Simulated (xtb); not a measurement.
xtb 6.7.1, GFN1-xTB: Hf(Cl)2(NMe2)2 (C[N](C)[Hf]([Cl])([Cl])[N](C)C), 21 atoms. The geometry is a generated start, not checked to be a minimum at this level.

```yaml
method: GFN1-xTB
"--acc": 1 (default)
"--etemp (K)": 300 (default)
detailed input (--input): "none: ANC optimiser, Lindh (1995) Hessian, microcycle=20, maxdispl=1.0, hlow=0.01 (default)"
basis_functions: 78
valence_electrons: 56
```

```xyz
21

Hf     0.2647    -0.3469     1.1689
Cl    -0.1194     0.3513     3.3251
Cl     0.7037    -2.5904     1.1169
N     -1.4466    -0.1943     0.1845
C     -2.4008    -1.0508     0.8899
C     -1.2998    -0.6526    -1.1910
H     -3.4082    -0.9081     0.4775
H     -2.1441    -2.1230     0.7820
H     -2.4306    -0.7843     1.9548
H     -0.8575    -1.6685    -1.2457
H     -2.2781    -0.6854    -1.6878
H     -0.6715     0.0531    -1.7450
N      1.6729     0.6915     0.2607
C      1.3674     2.1109     0.1883
C      2.1848     0.1845    -0.9992
H      2.2667     2.6865    -0.0726
H      0.5958     2.3293    -0.5738
H      1.0112     2.4532     1.1673
H      1.5449     0.4648    -1.8539
H      3.1877     0.5867    -1.1976
H      2.2570    -0.9075    -0.9494
```

Charge 0 and multiplicity 1 are set for this test and not shown to be the ground state.

The structure is relaxed from this start with --opt LEVEL for the levels crude, sloppy, loose, lax, normal, tight, vtight, extreme, once each. Up to the end of the extreme run atoms move by at most 1.2 Å along an axis.

Q: Choose the cheapest level whose final energy lies within 20 meV of that of extreme.

A: sloppy: 19 cycles against 56, ending 16 meV above.

```csv
level,cycles,energy above the extreme run (meV),gradient norm (eV/Å)
crude,7,78,0.49
sloppy,19,16,0.30
loose,22,11,0.078
lax,32,1.5,0.10
normal,38,0.33,0.039
tight,44,0.047,0.0082
vtight,54,under 0.01,0.0016
extreme,56,—,0.0022
```
